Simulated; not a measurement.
A 64-atom cell of C on the N site + Si on the Ga site in zinc-blende GaN, charge 0, off equilibrium (a step of a relaxation). The numbers are results of PBE, PAW (plane waves to 420 eV), not measurements. 2×2×2 shifted k-points, no spin polarisation. The relaxation began from host sites, with small random moves.

```
64
Lattice="9.097 0.000 0.000 0.000 0.000 -9.097 0.000 9.097 0.000" Properties=species:S:1:pos:R:3 pbc="T T T"
Ga     0.026     0.012     0.000
Si     0.011     2.279    -2.266
Ga     2.250     2.277    -0.027
Ga     2.270     0.015    -2.246
C      1.057     3.332    -1.212
N      1.042     1.207    -3.338
N      3.429     1.125    -1.131
N      3.429     3.412    -3.421
Ga     0.000     4.522    -0.026
Ga     0.000     6.814    -2.272
Ga     2.274     6.811     0.002
Ga     2.244     4.519    -2.272
N      1.135     7.962    -1.137
N      1.141     5.700    -3.421
N      3.411     5.685    -1.144
N      3.400     7.977    -3.404
Ga    -0.018     0.001    -4.546
Ga     0.000     2.276    -6.829
Ga     2.273     2.299    -4.535
Ga     2.273    -0.001    -6.818
N      1.136     3.409    -5.681
N      1.139     1.125    -7.941
N      3.399     1.141    -5.667
N      3.411     3.402    -7.957
Ga     0.022     4.543    -4.534
Ga     0.003     6.824    -6.819
Ga     2.273     6.827    -4.547
Ga     2.274     4.549    -6.833
N      1.133     7.973    -5.669
N      1.129     5.687    -7.957
N      3.414     5.686    -5.681
N      3.414     7.961    -7.956
Ga     4.554    -0.002     0.003
Ga     4.548     2.276    -2.269
Ga     6.837     2.297    -0.002
Ga     6.828     0.001    -2.289
N      5.688     3.410    -1.136
N      5.686     1.135    -3.409
N      8.035     1.207    -1.235
N      8.033     3.312    -3.338
Ga     4.540     4.546     0.000
Ga     4.548     6.823    -2.268
Ga     6.822     6.827     0.003
Ga     6.837     4.544    -2.248
N      5.700     7.973    -1.140
N      5.700     5.675    -3.405
N      7.949     5.703    -1.130
N      7.960     7.959    -3.410
Ga     4.545     0.002    -4.544
Ga     4.550     2.278    -6.821
Ga     6.826     2.256    -4.542
Ga     6.824     0.003    -6.825
N      5.699     3.406    -5.668
N      5.701     1.141    -7.969
N      7.960     1.136    -5.682
N      7.948     3.413    -7.941
Ga     4.554     4.548    -4.547
Ga     4.547     6.821    -6.822
Ga     6.824     6.818    -4.545
Ga     6.822     4.546    -6.817
N      5.687     7.962    -5.681
N      5.686     5.687    -7.955
N      7.964     5.673    -5.668
N      7.963     7.976    -7.969
```

Question: Which atoms (counted from 1) feel the largest forces, and how much energy is still released from this step to the end of the relaxation?

Answer: 
| atom | Fx | Fy | Fz | size (eV/Å) |
|---|---|---|---|---|
| Si2 | -0.20 | -0.16 | -0.17 | 0.30 |
| N6 | -0.12 | 0.10 | 0.08 | 0.18 |
| N40 | 0.08 | -0.09 | 0.11 | 0.16 |
| C5 | 0.11 | 0.08 | 0.07 | 0.15 |
| N39 | 0.06 | 0.10 | -0.06 | 0.14 |
| Ga1 | -0.08 | 0.03 | -0.08 | 0.12 |
| Ga19 | -0.06 | -0.08 | 0.06 | 0.11 |
| Ga35 | 0.05 | -0.08 | -0.06 | 0.11 |
| Ga17 | 0.04 | 0.06 | 0.08 | 0.11 |
| Ga4 | -0.04 | 0.03 | -0.09 | 0.10 |
| Ga34 | -0.06 | -0.04 | -0.06 | 0.09 |
| Ga9 | 0.09 | -0.03 | -0.01 | 0.09 |
| Ga44 | 0.05 | -0.03 | -0.07 | 0.09 |
| Ga3 | -0.08 | 0.03 | -0.01 | 0.09 |
| N21 | 0.00 | 0.03 | -0.08 | 0.08 |
| Ga28 | 0.00 | -0.02 | 0.08 | 0.08 |
| Ga18 | 0.01 | -0.03 | 0.07 | 0.08 |
| Ga12 | 0.02 | -0.04 | 0.06 | 0.08 |
| N13 | 0.02 | -0.07 | 0.03 | 0.08 |
| N55 | 0.00 | 0.01 | -0.08 | 0.08 |
| N48 | 0.01 | -0.07 | -0.02 | 0.07 |
| Ga25 | -0.02 | -0.04 | 0.04 | 0.06 |
| N7 | 0.06 | 0.00 | 0.01 | 0.06 |
| N8 | 0.04 | 0.03 | 0.03 | 0.06 |
| Ga36 | 0.02 | 0.05 | 0.01 | 0.06 |
| N24 | 0.05 | 0.01 | 0.00 | 0.06 |
| Ga10 | 0.01 | 0.05 | 0.00 | 0.05 |
| N14 | -0.03 | 0.04 | -0.02 | 0.05 |
| Ga51 | 0.03 | 0.01 | 0.04 | 0.05 |
| Ga52 | 0.02 | 0.00 | 0.05 | 0.05 |
| Ga11 | -0.01 | 0.05 | -0.02 | 0.05 |
| Ga59 | 0.00 | 0.04 | 0.02 | 0.05 |
| Ga50 | -0.03 | -0.01 | 0.03 | 0.04 |
| N22 | 0.04 | 0.01 | 0.01 | 0.04 |
| N23 | 0.01 | 0.00 | -0.04 | 0.04 |
| Ga41 | -0.02 | 0.03 | 0.02 | 0.04 |
| Ga57 | -0.03 | -0.02 | 0.02 | 0.04 |
| Ga33 | -0.02 | 0.02 | -0.03 | 0.04 |
| N62 | 0.01 | -0.02 | -0.03 | 0.04 |
| N53 | 0.02 | 0.01 | -0.03 | 0.04 |
| Ga58 | 0.00 | 0.02 | 0.04 | 0.04 |
| N31 | -0.02 | 0.01 | -0.03 | 0.04 |
| N30 | -0.04 | 0.00 | 0.00 | 0.04 |
| N46 | 0.02 | -0.02 | 0.02 | 0.04 |
| N54 | 0.01 | 0.01 | -0.03 | 0.04 |
| N47 | -0.03 | 0.01 | -0.01 | 0.04 |
| Ga60 | 0.00 | 0.01 | 0.03 | 0.03 |
| N29 | 0.00 | -0.01 | -0.03 | 0.03 |
| Ga27 | 0.01 | 0.00 | 0.03 | 0.03 |
| Ga20 | 0.01 | 0.01 | 0.03 | 0.03 |
| N16 | -0.01 | -0.02 | -0.01 | 0.03 |
| N63 | -0.01 | -0.02 | -0.02 | 0.03 |
| N61 | 0.00 | -0.01 | -0.02 | 0.03 |
| N38 | -0.02 | 0.01 | 0.01 | 0.03 |
| N37 | 0.00 | 0.01 | 0.02 | 0.03 |
| N45 | 0.00 | -0.01 | 0.03 | 0.03 |
| Ga42 | 0.01 | 0.02 | -0.02 | 0.03 |
| N56 | -0.02 | 0.02 | 0.00 | 0.03 |
| N15 | 0.02 | -0.01 | 0.00 | 0.02 |
| N32 | -0.02 | -0.01 | -0.01 | 0.02 |
| N64 | 0.01 | -0.02 | 0.00 | 0.02 |
| Ga43 | 0.01 | 0.01 | -0.01 | 0.01 |
| Ga49 | 0.01 | 0.01 | 0.01 | 0.01 |
| Ga26 | 0.00 | 0.00 | 0.00 | 0.01 |
From this step to the end, relaxation lowers the energy by a further 0.008 eV.
